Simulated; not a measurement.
ZrN: response to strain

Take ZrN in the rock salt structure (space group Fm-3m, No. 225; a = 4.5956 Å; relaxed with 0.1 eV smearing) as the base. Axes: x, y, z lie along the cube axes.

Strains are applied to the cell and any free atomic positions relax; under biaxial strain the out-of-plane vector relaxes too.

Computed with PBE/PAW, scalar-relativistic without spin-orbit coupling, earlier PAW set.

Notes on the quantities. pressure: mean of the normal stresses, compression positive; energy relative to the base: free energy F.

| variant | pressure | shortest interatomic distance | energy relative to the base | space group |
|---|---|---|---|---|
| base | 0.0 GPa | 2.298 Å | 0 meV/atom | Fm-3m (No. 225) |
| biaxial strain −3.00 %, plane normal [110], relaxed out of plane | 10.9 GPa | 2.229 Å | +35 meV/atom | Immm (No. 71) |
| isotropic strain −0.51 % | 3.9 GPa | 2.286 Å | +2.2 meV/atom | Fm-3m (No. 225) |
| isotropic strain +1.26 % | -8.6 GPa | 2.327 Å | +13 meV/atom | Fm-3m (No. 225) |
| uniaxial strain ε_zz = +2.29 % | -5.1 GPa | 2.298 Å | +9.6 meV/atom | I4/mmm (No. 139) |
| tensor shear ε_xz = −2.32 % | 0.1 GPa | 2.298 Å | +9.9 meV/atom | Immm (No. 71) |

Stability against distortions was not tested. All final runs are without spin polarisation. An odd electron count without spin: ZrN.
